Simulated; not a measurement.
For GeS2 (I-42d, No. 122, 6 atoms in the cell; start COD 1528803), PBE-D3(BJ) (plane waves, PAW) gives:

```
Quantity                    Value
-------------------  ------------
lattice constant a        5.455 Å
lattice parameter c       9.287 Å
cohesive energy      3.85 eV/atom
```

Q: What does r²SCAN+rVV10 (PAW) give for the same quantities?

A: 
- lattice constant a: 5.546 Å (grows by 1.7 %)
- lattice parameter c: 9.093 Å (shrinks by 2.1 %)
- cohesive energy: 3.80 eV/atom (falls by 0.05 eV/atom)

Changes are worked out from the printed values.

Unless a cell is named, each level is at its own relaxed cell (PBE-D3(BJ) 23.03, r²SCAN+rVV10 23.30 Å³/atom).

Caveats: the relaxation could not lower the start's symmetry, so the cell can be a saddle point above a distorted one (PBE-D3(BJ), r²SCAN+rVV10). The program's density-functional and Hartree–Fock values are scalar-relativistic unless marked +SOC, with PAW data made under PBE.
